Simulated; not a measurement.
The reference is TaC in the rock salt structure (space group Fm-3m, No. 225; a = 4.476 Å; relaxed with 0.1 eV smearing). Axes: x, y, z lie along the cube axes.

All numbers come from DFT with PBE, PAW potentials and a 420 eV plane-wave cutoff, no spin-orbit coupling, earlier PAW set.

Strains are applied to the cell and any free atomic positions relax; under biaxial strain the out-of-plane vector relaxes too; under stress the whole cell relaxes.

One change was made to it. Results:

| quantity | base | after |
|---|---|---|
| shortest interatomic distance | 2.238 Å | 2.236 Å |
| energy relative to the base (free energy F) | 0 meV/atom | +1.3 meV/atom |

Question: What was done to the base?
(A) isotropic strain +5.07 %
(B) biaxial strain −0.66 %, plane normal [001], relaxed out of plane
(C) uniaxial stress, 5 GPa tension along z

Answer: C, uniaxial stress, 5 GPa tension along z. For comparison, the shortest interatomic distance in the other runs: isotropic strain +5.07 % gives 2.351 Å; biaxial strain −0.66 %, plane normal [001], relaxed out of plane gives 2.223 Å.

Stability under load was not tested beyond the relaxation. All final runs are without spin polarisation. An odd electron count without spin: TaC.
